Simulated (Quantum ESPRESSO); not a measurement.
# Several settings converged on a (001) slab of LiCl (cut from a parent of space group no. 225; 4 atoms in the cell)

```xyz
4
Lattice="3.6454 0.0000 0.0000 -3.6454 3.6454 0.0000 0.0000 0.0000 16.5777" Properties=species:S:1:pos:R:3 pbc="T T T"
Cl    -1.8227     1.8227     9.5777
Cl     0.0000     0.0000     7.0000
Li     0.0000     0.0000     9.5777
Li    -1.8227     1.8227     7.0000
```

Base method: PBEsol, GBRV 1.5 ultrasoft (PBESOL) pseudopotentials (plane waves; Quantum ESPRESSO 7.5).

Base settings: ecutwfc = 40 Ry; ecutrho = 200 Ry; occupations = smearing; smearing = fd; degauss = 0.0036749 Ry; mixing_mode = local-TF; potentials = {Cl: cl_pbesol_v1.4.uspp.F.UPF, Li: li_pbesol_v1.4.uspp.F.UPF}; K_POINTS = automatic 4 4 1 0 0 0; conv_thr = 1e-10 Ry; mixing_beta = 0.4.

The count of work is k-points × plane waves × bands × iterations; it is no time. 

**The vacuum**

The mesh stays at the base's, so the ladder's end is converged at best in this setting alone.

Only quantities that move along the ladder and can be compared are tabulated.

| vacuum between outermost atoms (Å) | free energy less the last step's (meV/atom) | largest difference of a force vector from the last step's (eV/Å) | gap on the mesh (eV) | count of work / last |
|---|---|---|---|---|
| 3.0 | -110.44 | 0.340 | 5.603 | 0.12 |
| 5.0 | -5.00 | 0.019 | 5.073 | 0.18 |
| 7.0 | -0.08 | 0.001 | 5.154 | 0.25 |
| 10.0 | -0.01 | 0.000 | 5.369 | 0.34 |
| 14.0 | -0.01 | 0.000 | 5.437 | 0.45 |
| 20.0 | 0.00 | 0.000 | 5.448 | 0.65 |
| 30.0 | 0.00 | 0.000 | 5.448 | 1.0 |

Smallest vacuum between outermost atoms (Å) that holds the forces within 0.01 eV/Å of the last step, with all finer ones: 7.0, at 0.25 of the last step's count of work; the step before is off by 0.019 eV/Å.

Smallest vacuum between outermost atoms (Å) that holds the free energy within 2 meV/atom of the last step, with all finer ones: 7.0, at 0.25 of the last step's count of work; the step before is off by 5.0 meV/atom.

Smallest vacuum between outermost atoms (Å) that holds the gap on the mesh within 0.01 eV of the last step, with all finer ones: 20.0; the step before is off by 0.011 eV.

**The k-point mesh**

Only quantities that move along the ladder and can be compared are tabulated.

```csv
K_POINTS,free energy less the last step's (meV/atom),largest difference of a force vector from the last step's (eV/Å),gap on the mesh (eV),count of work / last
automatic 3 3 1 0 0 0,10.59,0.008,5.402,0.029
automatic 4 4 1 0 0 0,1.41,0.002,5.437,0.066
automatic 6 6 1 0 0 0,0.04,0.000,5.417,0.11
automatic 8 8 1 0 0 0,0.00,0.000,5.417,0.16
automatic 11 11 1 0 0 0,0.00,0.000,5.416,0.23
automatic 15 15 1 0 0 0,0.00,0.000,5.417,0.40
automatic 20 20 1 0 0 0,0.00,0.000,5.416,0.72
automatic 24 24 1 0 0 0,0.00,0.000,5.417,1.0
```

Coarsest K_POINTS that holds the free energy within 5 meV/atom of the last step, with all finer ones: automatic 4 4 1 0 0 0, at 0.066 of the last step's count of work; the step before is off by 11 meV/atom.

Coarsest K_POINTS that holds the forces within 0.005 eV/Å of the last step, with all finer ones: automatic 4 4 1 0 0 0, at 0.066 of the last step's count of work; the step before is off by 0.008 eV/Å.

**The plane-wave cutoff**

Moved along: ecutrho.

The mesh stays at the base's, so the ladder's end is converged at best in this setting alone.

Only quantities that move along the ladder and can be compared are tabulated.

| ecutwfc | free energy less the last step's (meV/atom) | largest difference of a force vector from the last step's (eV/Å) | gap on the mesh (eV) | count of work / last |
|---|---|---|---|---|
| 20 Ry | 390.65 | 0.044 | 5.006 | 0.14 |
| 24 Ry | 102.56 | 0.002 | 5.312 | 0.19 |
| 28 Ry | 23.86 | 0.003 | 5.422 | 0.22 |
| 34 Ry | 2.23 | 0.001 | 5.436 | 0.29 |
| 40 Ry | 0.96 | 0.001 | 5.437 | 0.38 |
| 48 Ry | 0.69 | 0.000 | 5.437 | 0.50 |
| 80 Ry | 0.00 | 0.000 | 5.435 | 1.0 |

Coarsest ecutwfc that holds the gap on the mesh within 0.02 eV of the last step, with all finer ones: 28 Ry, at 0.22 of the last step's count of work; the step before is off by 0.12 eV.

Coarsest ecutwfc that holds the forces within 0.005 eV/Å of the last step, with all finer ones: 24 Ry, at 0.19 of the last step's count of work; the step before is off by 0.044 eV/Å.

Coarsest ecutwfc that holds the free energy within 2 meV/atom of the last step, with all finer ones: 40 Ry, at 0.38 of the last step's count of work; the step before is off by 2.2 meV/atom.

On the base run: the starting cell has typed, rounded lattice constants, without a prior relaxation at this level. The slab is cut from that crystal, and its faces are unrelaxed. Its lattice was rescaled by up to half a per cent. Spin polarisation is off, though cut faces can carry moments; a gap of a slab can lie between surface states.
